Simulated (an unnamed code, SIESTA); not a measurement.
A SIESTA input for a self-consistent single point of Ta₂Si (I4/mcm, 6 atoms in the cell) (DFT, LDA PW92, numerical atomic orbitals DZP, PseudoDojo LDA standard norm-conserving potentials (rewritten from UPF to PSML)):

```
# files in the folder: Ta.psml Si.psml (PseudoDojo LDA standard)
SystemName  Ta2Si
SystemLabel ta2si

NumberOfAtoms                6
NumberOfSpecies              2
%block ChemicalSpeciesLabel
  1 73 Ta
  2 14 Si
%endblock ChemicalSpeciesLabel
LatticeConstant              1.0 Ang
%block LatticeVectors
    -3.026010000    3.026010000    2.473167000
     3.026010000   -3.026010000    2.473167000
     3.026010000    3.026010000   -2.473167000
%endblock LatticeVectors
AtomicCoordinatesFormat      Bohr
%block AtomicCoordinatesAndAtomicSpecies
     3.847406892    1.870923259    4.673608290  1
     1.870923259    3.847406892    0.000000000  1
    -1.870923259    3.847406892    4.673608290  1
     7.589253409    1.870923259   -0.000000000  1
     0.000000000    0.000000000    2.336804145  2
    -0.000000000    0.000000000    7.010412436  2
%endblock AtomicCoordinatesAndAtomicSpecies

XC.functional                LDA
XC.authors                   PW92
PAO.BasisSize                DZP
PAO.EnergyShift              0.01 Ry
MeshCutoff                   400 Ry
%block kgrid.MonkhorstPack
    7   0   0  0.0
    0   7   0  0.0
    0   0   7  0.0
%endblock kgrid.MonkhorstPack
OccupationFunction           MP
OccupationMPOrder            0
ElectronicTemperature        0.1 eV

MaxSCFIterations             150
SCF.Mixer.Method             Broyden
SCF.Mixer.Weight             0.2
SCF.Mixer.History            8
SCF.DM.Tolerance             1.0E-04
Diag.ParallelOverK           true
WriteForces                  true
```

Q: Write the same calculation as an input for the unnamed code.

A: This is the input that was run; spellings and numerical settings could be chosen otherwise.

Unnamed-code input:
```yaml
crystal:
  lattice:
    - [-3.026010, 3.026010, 2.473167]
    - [3.026010, -3.026010, 2.473167]
    - [3.026010, 3.026010, -2.473167]
  atoms:
    - { symbol: Ta, position_ang: [2.035960, 0.990050, 2.473167] }
    - { symbol: Ta, position_ang: [0.990050, 2.035960, 0.000000] }
    - { symbol: Ta, position_ang: [-0.990050, 2.035960, 2.473167] }
    - { symbol: Ta, position_ang: [4.016060, 0.990050, -0.000000] }
    - { symbol: Si, position_ang: [0.000000, 0.000000, 1.236584] }
    - { symbol: Si, position_ang: [-0.000000, 0.000000, 3.709751] }
basis:
  ecutwfc: 420.0
kpoints:
  mp_grid: { grid: [7, 7, 7] }
hamiltonian:
  xc: lda
  pseudopotentials: { paw: { folder: ./paw }, kind: paw }
scf:
  occupations: { method: gaussian, width: 0.1 }
output:
  forces: true
  eigenvalues: true
  stress: true
```

Basis settings and potentials, where a program has them, do not carry over. This input uses DFT, LDA (PW92), plane waves, PAW files made with PBE. LDA parametrisations can differ slightly between programs.

The starting cell comes from a database of computed structures (which also holds hypothetical and non-ambient phases and stackings), without a prior relaxation at this level. For this run, on top of that: lattice scaled by 0.98.
